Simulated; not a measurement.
NiAs-type NiAs, treated with PBE (PAW).

Run with plane-wave cutoff 520 eV, 18×18×12 k mesh (along the axes of the cell as run), Fermi–Dirac smearing 0.05 eV, no spin polarisation, scalar-relativistic PAW data made under PBE.

Shape and atoms are relaxed at each volume.

Pressure at four volumes; x = ln(V/14.522 Å³). One pressure is withheld.

| V (Å³/atom) | x | P (GPa) |
|---|---|---|
| 13.941 | -0.0408 | ? |
| 14.231 | -0.0202 | 2.83 |
| 14.522 | 0.0000 | 0.00 |
| 15.103 | 0.0392 | -4.76 |

Pass a parabola P(x) through the three rows shown, estimate the bulk modulus and its pressure derivative near zero pressure, and predict the withheld pressure.

Slopes between the rows: (0.00 − (2.83))/(0.0000 − (-0.0202)) = -140.10 and (-4.76 − (0.00))/(0.0392 − (0.0000)) = -121.43 GPa. Their difference over the span 0.0594 is c = 18.67/0.0594 = 314.3 GPa, so P(x) = 2.83 + (-140.10)(x − (-0.0202)) + 314.3 (x − (-0.0202))(x − (0.0000)). At the middle row B = −dP/dx = −[-140.10 + 314.3 × 0.0202] = 133.8 GPa, and B′ = dB/dP = 2c/B = 4.7. At x = -0.0408 the parabola gives 5.98 GPa; the run gives 6.00 GPa. The Birch–Murnaghan fit to the energies at all volumes has B0 = 133 GPa and B′ = 4.8.

Note: the bulk modulus comes from volumes at which shape and atoms were relaxed.
